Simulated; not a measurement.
A structure of (Sr,Ca)SnO3 alloy cell CaSn2SrO6 (perovskite start) off equilibrium:

```yaml
crystal:
  lattice:
    - [4.03194, 4.05415, 0.00452]
    - [-4.06759, 4.09026, -0.00250]
    - [0.00697, 0.00210, 8.09800]
  atoms:
    - { symbol: Sr, position: [0.98755, 0.03375, 0.00005] }
    - { symbol: Ca, position: [0.00614, 0.95924, 0.50003] }
    - { symbol: Sr, position: [0.50816, 0.53295, 0.99871] }
    - { symbol: Ca, position: [0.48961, 0.45995, 0.49773] }
    - { symbol: Sn, position: [0.49801, 0.00168, 0.25385] }
    - { symbol: Sn, position: [0.49891, 0.00149, 0.74382] }
    - { symbol: Sn, position: [0.99646, 0.50211, 0.25417] }
    - { symbol: Sn, position: [0.99712, 0.50170, 0.74404] }
    - { symbol: O, position: [0.42059, 0.98568, 0.99877] }
    - { symbol: O, position: [0.59780, 0.04240, 0.49889] }
    - { symbol: O, position: [0.07494, 0.48587, 0.99914] }
    - { symbol: O, position: [0.89682, 0.54483, 0.49924] }
    - { symbol: O, position: [0.28973, 0.71071, 0.30367] }
    - { symbol: O, position: [0.29146, 0.70985, 0.69437] }
    - { symbol: O, position: [0.70813, 0.29065, 0.20898] }
    - { symbol: O, position: [0.71120, 0.28824, 0.79062] }
    - { symbol: O, position: [0.20356, 0.20999, 0.30339] }
    - { symbol: O, position: [0.20651, 0.21132, 0.69273] }
    - { symbol: O, position: [0.78624, 0.79028, 0.20768] }
    - { symbol: O, position: [0.78839, 0.79095, 0.79024] }
```

All values below come from PBE (plane waves to 420 eV, PAW). Scalar-relativistic, without spin–orbit coupling. Its k-point mesh 4×4×3, Fermi–Dirac width 0.01 eV.

Problem. What forces act on the atoms (eV/Å, in the order given), and what is the pressure?

Solution. 
| atom | Fx | Fy | Fz |
|---|---|---|---|
| Sr1 | -0.129 | 0.063 | -0.030 |
| Ca2 | 0.045 | -0.044 | -0.013 |
| Sr3 | -0.094 | 0.131 | -0.003 |
| Ca4 | 0.072 | -0.064 | 0.019 |
| Sn5 | 0.063 | 0.031 | -0.099 |
| Sn6 | 0.075 | 0.035 | 0.130 |
| Sn7 | -0.010 | -0.074 | -0.133 |
| Sn8 | 0.017 | -0.055 | 0.123 |
| O9 | -0.047 | -0.097 | 0.009 |
| O10 | 0.038 | 0.045 | -0.021 |
| O11 | 0.122 | 0.035 | 0.002 |
| O12 | -0.002 | -0.051 | -0.005 |
| O13 | 0.030 | 0.027 | 0.026 |
| O14 | 0.016 | 0.027 | -0.026 |
| O15 | -0.095 | -0.044 | 0.007 |
| O16 | -0.113 | -0.031 | -0.017 |
| O17 | 0.001 | -0.023 | 0.047 |
| O18 | -0.025 | -0.036 | -0.010 |
| O19 | 0.026 | 0.070 | -0.008 |
| O20 | 0.010 | 0.056 | 0.000 |

Pressure: -0.50 GPa.
